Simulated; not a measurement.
We consider antifluorite K2O, described by Hartree–Fock (PAW).

The input as run:

Input:
```yaml
crystal:
  lattice:
    - [0.0, 3.22005, 3.22005]
    - [3.22005, 0.0, 3.22005]
    - [3.22005, 3.22005, 0.0]
  atoms:
    - { symbol: K, position: [0.25, 0.25, 0.25] }
    - { symbol: K, position: [0.75, 0.75, 0.75] }
    - { symbol: O, position: [0.0, 0.0, 0.0] }
basis:
  ecutwfc: 460
  ecutrho_ratio: 4
  xc_grid: 2
kpoints:
  mp_grid: { grid: [8, 8, 8] }
hamiltonian:
  xc: hf
  dispersion: none
  pseudopotentials: { kind: paw }
scf:
  occupations: { method: fermi_dirac, width: 0.01 }
  convergence: { dr2_threshold: 0.0000000003 }
output:
  forces: true
  stress: true
  eigenvalues: true
```

From the output:

```
WARN output.stress: scf.exx.energy_threshold = 1e-6 eV is looser than the 3e-8 eV advised for a stress under a hybrid functional (1e-8 eV for each atom of the …
Crystal: 3 atoms, lattice volume = 66.776 Å³
Basis set: ecut = 460 eV, 1459 PW (Γ), exchange–correlation on 64×64×64 points (8 copies of the dense FFT grid, shifted against one another)
Bands: 16, of which v1, the nominal top of the filled ones, is band 12 counted from 1 (11 counted from 0)
Symmetry: 48 space group operations
Space group: Fm-3m (ITA 225), of the structure as read, at distance tolerance 4.1e-5 Å
k-points: 29 of 512
Functional: x = pbe(κ = 0.804, μ = 0.2195149727645171), c = none, warm-up for x = 0 pbe(κ = 0.804, μ = 0.2195149727645171) + 1 exact, c = none
SCF iter   1: F=—  HF=-3594.877153 eV  |F-HF|=—  |Δ(HF+E_count)|=         —  Δρ=5.76e-3  dr2=1.98e-2
SCF iter   2: F=—  HF=-3594.878331 eV  |F-HF|=—  |Δ(HF+E_count)|=   1.18e-3  Δρ=5.32e-3  dr2=2.02e-2
  ...
Crystal: 3 atoms, lattice volume = 66.776 Å³
Initial density: handed on by an earlier stage of this run
Functional: x = 0 pbe(κ = 0.804, μ = 0.2195149727645171) + 1 exact, c = none
Crystal: 3 atoms, lattice volume = 66.776 Å³
Crystal: 3 atoms, lattice volume = 66.776 Å³
Crystal: 3 atoms, lattice volume = 66.776 Å³
SCF iter   5: F=—  HF=-3603.097905 eV  |F-HF|=—  |Δ(HF+E_count)|=  1.07e-10  Δρ=8.25e-7  dr2=4.93e-10
SCF iter   6: F=-3603.097905 eV  HF=-3603.097905 eV  |F-HF|=3.87e-11  |Δ(HF+E_count)|=  1.82e-10  Δρ=2.49e-7  dr2=4.20e-11
SCF 5 converged in 6 iterations: F = -3603.097905 eV  dr2 = 4.20e-11
Free energy (F): -3603.097905 eV
Internal energy: -3603.097905 eV  (E = F + TS)
E sigma→0 (E₀):  -3603.097905 eV
Fermi energy:    5.381083 eV
--- Forces (eV/Å), atoms counted from 1 ---
  atom   1  K      0.00000000     0.00000000    -0.00000000
  atom   2  K      0.00000000     0.00000000    -0.00000000
  atom   3  O     -0.00000000     0.00000000     0.00000000
--- Stress (GPa, compression-positive) ---
        0.673162       0.000000       0.000000
        0.000000       0.673162      -0.000000
       -0.000000      -0.000000       0.673162
  P = ⅓ Tr σ = 0.6732 GPa (6.732 kbar)
```

The PAW data were made under PBE.

Note: cell and atoms aren't relaxed at this level (pressure 0.7 GPa).

The result took very roughly 2.7 core-minutes.

The program is an electronic-structure code.
